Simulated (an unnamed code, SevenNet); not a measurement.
Enthalpy of formation of CsCl-type ScAg at several levels of theory

No measured value is used here.

| level (code) | value (eV/atom) |
|---|---|
| SevenNet-0 (SevenNet) | -0.320 |
| SevenNet-l3i5 (SevenNet) | -0.286 |
| LDA (unnamed code) | -0.324 |
| PBE (unnamed code) | -0.289 |
| PBEsol (unnamed code) | ___ |

Task: Fill in the missing entries.

Result: 
- PBEsol (unnamed code), value (eV/atom): -0.304

Each level is taken at its own relaxed cell. The unnamed code's density-functional and Hartree–Fock values are scalar-relativistic unless marked +SOC, with PAW data made under PBE.

Machine-learned potentials (SevenNet-0, SevenNet-l3i5) are trained on DFT data, which may include these solids.
